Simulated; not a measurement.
We consider Rb2TiCl6 (Fm-3m, No. 225, 9 atoms in the cell; start COD 1010193), described by r²SCAN (PAW).

Settings: plane-wave cutoff 560 eV, 6×6×6 k mesh, Fermi–Dirac smearing 0.01 eV, no spin polarisation, scalar-relativistic PAW data made under PBE.

Cell (relaxed at this level):

```cif
data_Cl6Rb2Ti
_chemical_formula_sum 'Rb2 Ti1 Cl6'
_space_group_name_H-M_alt 'P 1'
_space_group_IT_number 1
_cell_length_a 7.07624
_cell_length_b 7.07624
_cell_length_c 7.07624
_cell_angle_alpha 60.000
_cell_angle_beta 60.000
_cell_angle_gamma 60.000
loop_
_space_group_symop_operation_xyz
  'x, y, z'
loop_
_atom_site_label
_atom_site_type_symbol
_atom_site_fract_x
_atom_site_fract_y
_atom_site_fract_z
_atom_site_occupancy
Rb1 Rb 0.75000 0.75000 0.75000 1
Rb2 Rb 0.25000 0.25000 0.25000 1
Ti1 Ti 0.00000 0.00000 0.00000 1
Cl1 Cl 0.76508 0.76508 0.23492 1
Cl2 Cl 0.23492 0.23492 0.76508 1
Cl3 Cl 0.76508 0.23492 0.76508 1
Cl4 Cl 0.23492 0.76508 0.23492 1
Cl5 Cl 0.23492 0.76508 0.76508 1
Cl6 Cl 0.76508 0.23492 0.23492 1
```

**Question.** Predict the band gap, direct gap at Γ and bulk modulus B0.

**Answer.** 
- band gap = 2.45 eV (on the SCF k mesh)
- direct gap at Γ = 2.50 eV
- bulk modulus B0 = 14.8 GPa

Note: the relaxation could not lower the start's symmetry, so the cell can be a saddle point above a distorted one; the bulk modulus is −V dP/dV from two relaxed cells at ±2 % in volume.

Spin–orbit coupling is not included.

Computed values are for the static lattice.

Computing time: very roughly 2.4 core-minutes.

The program is a quantum-chemistry and plane-wave code.
